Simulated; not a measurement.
This concerns the energy of the reaction as written. Reaction: 4 cell B + 4 Si (diamond) + 2 O2 (gas) → cell A. Negative: the products are lower in energy.

Cell A: a slab of MoSi2 (I4/mmm) cut along (001), 44 atoms, square cell of 6.43 Å (41.4 Å²), symmetry Pmm2 within 0.02 Å, 14.3 Å thick under 13 Å of vacuum, in-plane vectors held at the crystal's; planes from bottom to top: Si4 | Mo4 | Si4 × 2 | Mo4 | Si4 × 2 | Mo4 | Si4 | O4 | Si4, its two faces unlike (dipole correction applied); 4 Mo + 4 Si missing from the crystal's sites; added, foreign or displaced atoms, within the planes: four times O bound to 2 Si at 1.75 Å; the top O4 and Si4 planes form Si–O chains that have no bond to the slab beneath, so the energy is mostly that of forming detached SiO chains, not of an oxide bound to the surface; spin state with PBE: run without spin, k-point mesh 4×4×1.
```
CELL_PARAMETERS angstrom
      6.43344     0.00000     0.00000
      0.00000     6.43344     0.00000
      0.00000     0.00000    27.52301
ATOMIC_POSITIONS crystal
  Si 0.00000 0.00000 0.27550
  Si 0.00000 0.00000 0.36711
  Si 0.25000 0.25000 0.41483
  Mo 0.25000 0.25000 0.32047
  Si 0.25000 0.25000 0.50999
  Si 0.00000 0.00000 0.55764
  Si 0.00000 0.00000 0.64929
  Mo 0.00000 0.00000 0.46245
  Mo 0.25000 0.25000 0.60441
  Si 0.00000 0.50000 0.27550
  Si 0.00000 0.50000 0.36711
  Si 0.25000 0.75000 0.41483
  Mo 0.25000 0.75000 0.32047
  Si 0.25000 0.75000 0.50999
  Si 0.00000 0.50000 0.55764
  Si 0.00000 0.50000 0.64929
  Mo 0.00000 0.50000 0.46245
  Mo 0.25000 0.75000 0.60441
  Si 0.50000 0.00000 0.27550
  Si 0.50000 0.00000 0.36711
  Si 0.75000 0.25000 0.41483
  Mo 0.75000 0.25000 0.32047
  Si 0.75000 0.25000 0.50999
  Si 0.50000 0.00000 0.55764
  Si 0.50000 0.00000 0.64929
  Mo 0.50000 0.00000 0.46245
  Mo 0.75000 0.25000 0.60441
  Si 0.50000 0.50000 0.27550
  Si 0.50000 0.50000 0.36711
  Si 0.75000 0.75000 0.41483
  Mo 0.75000 0.75000 0.32047
  Si 0.75000 0.75000 0.50999
  Si 0.50000 0.50000 0.55764
  Si 0.50000 0.50000 0.64929
  Mo 0.50000 0.50000 0.46245
  Mo 0.75000 0.75000 0.60441
  O  0.25000 0.00000 0.77048
  O  0.25000 0.50000 0.77048
  O  0.75000 0.00000 0.77048
  O  0.75000 0.50000 0.77048
  Si 0.25000 0.25000 0.79526
  Si 0.25000 0.75000 0.79526
  Si 0.75000 0.25000 0.79526
  Si 0.75000 0.75000 0.79526
```

Cell B: a slab of MoSi2 (I4/mmm) cut along (001), 9 atoms, square cell of 3.22 Å (10.3 Å²), symmetry P4/mmm within 0.02 Å, 10.3 Å thick under 16 Å of vacuum, in-plane vectors held at the crystal's; planes from bottom to top: (Si | Mo | Si) × 3; all atoms within 0.5 Å of the crystal's sites, in a cell too small to show a reconstruction; spin state with PBE: run without spin, k-point mesh 9×9×1.
```
CELL_PARAMETERS angstrom
      3.21672     0.00000     0.00000
      0.00000     3.21672     0.00000
      0.00000     0.00000    26.46528
ATOMIC_POSITIONS crystal
  Si 0.00000 0.00000 0.30629
  Si 0.00000 0.00000 0.40104
  Si 0.50000 0.50000 0.45054
  Mo 0.50000 0.50000 0.35227
  Si 0.50000 0.50000 0.54946
  Si 0.00000 0.00000 0.59896
  Si 0.00000 0.00000 0.69371
  Mo 0.00000 0.00000 0.50000
  Mo 0.50000 0.50000 0.64773
```

Reference: Si (diamond, Fd-3m), 2 atoms in the cell, k-point mesh 10×10×10 on the run's own vectors. Conventional cell: a = 5.4700 Å, b = 5.4700 Å, c = 5.4700 Å, α = 90.00°, β = 90.00°, γ = 90.00°.

Reference: an isolated O2 molecule (triplet) in a box of 11 × 11 × 13 Å.

Computed with an electronic-structure code (plane waves, PAW), the program's default PAW set, cutoff 420 eV, 500 eV for r2SCAN. The structures are at rest with PBE, within the held lattices; other levels are single points on them. Neutral cells; Fermi-Dirac smearing of at most 0.05 eV in the solids, energies taken to zero width. The lattices are those relaxed with PBE, so at other levels the solids can be strained, which adds to the spread. Larger cells are relaxed on a coarser mesh till forces fall under 0.03 eV/Å, which some starts already meet. A dispersion term (D3(BJ), or D4 for r2SCAN) was computed beside these levels and is taken off wherever the name lacks it. Nuclei at rest; no vibrational terms. No structure search was made; lower ones may exist. The d electrons get no Hubbard U. Values are for these cell sizes. The cells' k-point meshes differ in density, so the last digit is unsettled. Cell A has symmetry Pmm2 within 0.02 Å and got no random move, so less symmetric positions, which may lie lower, weren't tried.

What is the computed value (r2SCAN)?

-7.00 eV, for 4 cell B + 4 Si (diamond) + 2 O2 (gas) → cell A.

List the value at the remaining levels and say how far they part.


```tsv
Method	value (eV)	less r2SCAN
PBE	-7.13	-0.13
```

The levels shown span 0.13 eV, from PBE (-7.13) to r2SCAN (-7.00).

The program is a code for electronic structure.
